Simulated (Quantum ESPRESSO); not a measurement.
A zone-centre phonon calculation of NbC (Fm-3m, 2 atoms in the cell) with Quantum ESPRESSO.

Method: PBE, PSlibrary ultrasoft (PBE) pseudopotentials (plane waves; Quantum ESPRESSO 7.5).

```yaml
crystal:
  lattice:
    - [-2.22830, 0.00000, 2.22830]
    - [0.00000, 2.22830, 2.22830]
    - [-2.22830, 2.22830, 0.00000]
  atoms:
    - { symbol: Nb, position: [0.00000, 0.00000, 0.00000] }
    - { symbol: C, position: [0.50000, 0.50000, 0.50000] }
```

Reference input (self-consistent single point, DFT, PBE, plane waves, PSlibrary ultrasoft (PBE) pseudopotentials): ecutwfc = 55 Ry; ecutrho = 440 Ry; occupations = smearing; smearing = fd; degauss = 0.0073499 Ry; potentials = {Nb: Nb.pbe-spn-rrkjus_psl.1.0.0.UPF, C: C.pbe-n-rrkjus_psl.1.0.0.UPF}; K_POINTS = automatic 11 11 11 0 0 0; conv_thr = 1e-10 Ry; mixing_beta = 0.5. This run's input differs from it in these lines:

```diff
@@ -20,3 +20,3 @@
 &electrons
-  conv_thr = 1.0d-10
+  conv_thr = 7.3e-05
   mixing_beta = 0.5
```

Between the two steps shown, ph.x (tr2_ph = 1e-14) computes the dynamical matrix at q = 0 and writes it to dyn.G.

Step 2 (dynmat.x):

```fortran
&input
  fildyn = 'dyn.G'
  asr = 'simple'
/
```

Output, abridged:

Output of step 1:

```
     Self-consistent Calculation

     iteration #  1     ecut=    55.00 Ry     beta= 0.50

     total energy              =    -130.30696389 Ry
     estimated scf accuracy    <       0.58982728 Ry

     iteration #  2     ecut=    55.00 Ry     beta= 0.50

     total energy              =    -130.46840579 Ry
     estimated scf accuracy    <       0.39033474 Ry

     iteration #  3     ecut=    55.00 Ry     beta= 0.50

     total energy              =    -130.53907812 Ry
     estimated scf accuracy    <       0.00268796 Ry

     iteration #  4     ecut=    55.00 Ry     beta= 0.50

     total energy              =    -130.53938695 Ry
     estimated scf accuracy    <       0.00075163 Ry

     iteration #  5     ecut=    55.00 Ry     beta= 0.50
     End of self-consistent calculation

     the Fermi energy is    19.1985 ev

!    total energy              =    -130.53942921 Ry
     estimated scf accuracy    <       0.00007233 Ry
     smearing contrib. (-TS)   =      -0.00177229 Ry
     internal energy E=F+TS    =    -130.53765693 Ry

     convergence has been achieved in   5 iterations

     Forces acting on atoms (cartesian axes, Ry/au):

     atom    1 type  1   force =    -0.00000000   -0.00000000    0.00000000
     atom    2 type  2   force =     0.00000000    0.00000000   -0.00000000

     Total force =     0.000000     Total SCF correction =     0.000000

          total   stress  (Ry/bohr**3)                   (kbar)     P=       65.39
   0.00044450  -0.00000000   0.00000000           65.39       -0.00        0.00
  -0.00000000   0.00044450   0.00000000           -0.00       65.39        0.00
   0.00000000  -0.00000000   0.00044450            0.00       -0.00       65.39

   JOB DONE.
```

Output of step 2:

```
     diagonalizing the dynamical matrix ...

 q =      0.00000000     0.00000000     0.00000000
 **************************************************************************
     freq (    1) =      -0.000000 [THz] =      -0.000003 [cm-1]
 (  0.000000   0.000000    -0.707107   0.000000     0.000000   0.000000   )
 (  0.000000   0.000000    -0.707107   0.000000     0.000000   0.000000   )
     freq (    2) =      -0.000000 [THz] =      -0.000002 [cm-1]
 ( -0.707107   0.000000     0.000000   0.000000     0.000000   0.000000   )
 ( -0.707107   0.000000     0.000000   0.000000     0.000000   0.000000   )
     freq (    3) =      -0.000000 [THz] =      -0.000002 [cm-1]
 (  0.000000   0.000000     0.000000   0.000000     0.707107   0.000000   )
 (  0.000000   0.000000     0.000000   0.000000     0.707107   0.000000   )
     freq (    4) =      16.100113 [THz] =     537.041958 [cm-1]
 (  0.000000   0.000000    -0.128214   0.000000     0.000000   0.000000   )
 (  0.000000   0.000000     0.991747   0.000000     0.000000   0.000000   )
     freq (    5) =      16.100113
     Polarizability (A^3 units)
     multiply by 1.000000 for Clausius-Mossotti correction
         0.000000    0.000000    0.000000
         0.000000    0.000000    0.000000
         0.000000    0.000000    0.000000

     IR activities are in (D/A)^2/amu units

# mode   [cm-1]    [THz]      IR
    1     -0.00   -0.0000    0.0000
    2     -0.00   -0.0000    0.0000
    3     -0.00   -0.0000    0.0000
    4    537.04   16.1001    0.0000
    5    537.04   16.1001    0.0000
    6    537.04   16.1001    0.0000

   JOB DONE.
```

The self-consistent run met its loose threshold of 7.3e-05 Ry in 5 iterations. That is not tight enough for the stress: the pressure is 6.5 GPa here, against 5.5 GPa with the reference threshold of 1e-10 Ry. The frequencies rest on the same loosely converged density. The zero polarizability and IR activities are placeholders, as no dielectric response was computed for this metal.

Summary of the result:
* **Free energy E − TS**: -1776.0794 eV
* **Fermi level (on the code's own zero)**: 19.20 eV
* **Zone-centre frequencies (cm⁻¹; negative means imaginary)**: 0, 0, 0, 537, 537, 537

The starting cell has typed, rounded lattice constants, without a prior relaxation at this level. Its lattice was rescaled by up to half a per cent. Spin polarisation is off.
